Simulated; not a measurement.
## Convergence series on TiCdO3 (R-3, 10 atoms in the cell)

```yaml
crystal:
  lattice:
    - [2.62995, 1.51840, 4.96848]
    - [-2.62995, 1.51840, 4.96848]
    - [0.00000, -3.03680, 4.96848]
  atoms:
    - { symbol: Ti, position: [0.84995, 0.84995, 0.84995] }
    - { symbol: Ti, position: [0.15005, 0.15005, 0.15005] }
    - { symbol: Cd, position: [0.63682, 0.63682, 0.63682] }
    - { symbol: Cd, position: [0.36318, 0.36318, 0.36318] }
    - { symbol: O, position: [0.80451, 0.43770, 0.03581] }
    - { symbol: O, position: [0.19549, 0.56230, 0.96419] }
    - { symbol: O, position: [0.03581, 0.80451, 0.43770] }
    - { symbol: O, position: [0.96419, 0.19549, 0.56230] }
    - { symbol: O, position: [0.43770, 0.03581, 0.80451] }
    - { symbol: O, position: [0.56230, 0.96419, 0.19549] }
```

Method: PBEsol, default PAW files made with PBE (plane waves).

The starting cell comes from a database of computed structures (which also holds hypothetical and non-ambient phases and stackings), without a prior relaxation at this level. In the base run, with a pressure of about -3 GPa the cell is away from its equilibrium volume at this level. The program's pressure includes its estimate of the finite-basis (Pulay) stress.

Held fixed: kpoints.mp_grid.grid = 4 4 4; hamiltonian.xc = pbesol; hamiltonian.pseudopotentials = {kind: paw} (the program's default PAW files); scf.occupations.method = fixed.

ΔF is the free energy per atom less that of the last row (840 eV).

The first pressure column holds the program's estimate of the finite-basis (Pulay) stress, which hides part of the cutoff error; the other is without it.

```
basis.ecutwfc  ΔF (meV/atom)  pressure (GPa)  largest force (eV/Å)  gap on the mesh (eV)  pressure at a fixed set of plane waves (GPa)  plane waves  iterations
-------------  -------------  --------------  --------------------  --------------------  --------------------------------------------  -----------  ----------
170 eV               17763.1           27.22                 3.494                 2.108                                       -788.13          593           9
210 eV                5331.7           -6.77                 1.703                 2.807                                       -308.89          833           9
250 eV                1628.1           -7.89                 0.376                 2.958                                       -117.58         1087           9
295 eV                 398.3           -3.81                 0.419                 2.971                                        -37.66         1375           8
335 eV                 105.5           -3.13                 0.140                 2.991                                        -14.02         1635           8
380 eV                  21.3           -3.05                 0.086                 2.994                                         -5.74         2019           8
420 eV                   4.8           -3.06                 0.085                 2.997                                         -3.71         2321           8
485 eV                  0.97           -3.05                 0.086                 2.997                                         -3.09         2885           8
545 eV                  0.71           -3.05                 0.086                 2.997                                         -3.07         3385           8
630 eV                  0.34           -3.06                 0.086                 2.997                                         -3.08         4251           8
735 eV                  0.19           -3.06                 0.087                 2.997                                         -3.07         5379           8
840 eV                  0.00           -3.06                 0.087                 2.997                                         -3.08         6623           8
```

Largest force within 0.005 eV/Å of the last row: from basis.ecutwfc = 380 eV on; the one before it is off by 0.053 eV/Å. The value it settles on is 0.087 eV/Å at this level of theory and with the other settings as held.

Pressure within 0.5 GPa of the last row: from basis.ecutwfc = 335 eV on; the one before it is off by 0.75 GPa. The value it settles on is -3.1 GPa at this level of theory and with the other settings as held.

Gaps are taken between levels on the mesh.

Keys are those of the program.
